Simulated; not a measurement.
The reference is Bi2Te3 in the Bi2Te3 type structure (space group R-3m, No. 166).

```
Bi2Te3
1.0
    2.19356     1.26645    10.09527
   -2.19356     1.26645    10.09527
    0.00000    -2.53291    10.09527
Bi Te
2 3
Direct
  0.40015   0.40015   0.40015
  0.59985   0.59985   0.59985
  0.00000   0.00000   0.00000
  0.20935   0.20935   0.20935
  0.79065   0.79065   0.79065
```

The other end (x = 1) is Sb$_{2}$Te$_{3}$ (space group R-3m, No. 166): 31.49 Å³/atom, gap 0.09 eV.

Method: PBE-D3(BJ) (PAW; 420 eV plane waves; scalar-relativistic without spin-orbit coupling).

Before the change:

| Quantity | Result |
|---|---|
| Band gap | 0.26 eV |

One thing is altered: Sb replaces 75.0 % of the Bi, ordered in a cell of 10 atoms (starting symmetry Pm) and fully relaxed.

Tabulated Pauling electronegativity and covalent radius: Bi 2.02, 1.48 Å; Sb 2.05, 1.39 Å.

Starting cell:

```xyz
10
Lattice="-2.1576 3.7371 0.0000 -6.4729 -3.7371 0.0000 2.1576 1.2457 9.9300" Properties=species:S:1:pos:R:3 pbc="T T T"
Sb    -4.3153     2.4914     1.9903
Sb    -6.4729    -1.2457     1.9903
Sb    -4.3153     2.4914     7.9396
Bi     0.0000     2.4914     7.9396
Te     0.0000     0.0000     0.0000
Te    -2.1576     1.2457     9.9300
Te    -2.1576     3.7371     6.2364
Te    -4.3153     0.0000     6.2364
Te    -6.4729     1.2457     3.6936
Te    -2.1576     1.2457     3.6936
```

Question: What does the calculation give for the deviation of the volume from the linear and band gap after the change?

Answer: The deviation of the volume from the linear (Vegard-type) interpolation is 0.0 %; the band gap changes from 0.26 eV to zero.

Each cell is one ordered arrangement of few atoms, which overstates ordering effects compared with a random alloy. With Bi, Sb and Te present, leaving out spin-orbit coupling can change the band edges. Stability against distortions was not tested. The final runs are not spin-polarised. Gaps under 0.05 eV, about the width of the smearing, are given as zero. The zero or small gap of BiSb3Te6, Bi2Te3 and Sb2Te3 can change with the level of theory.
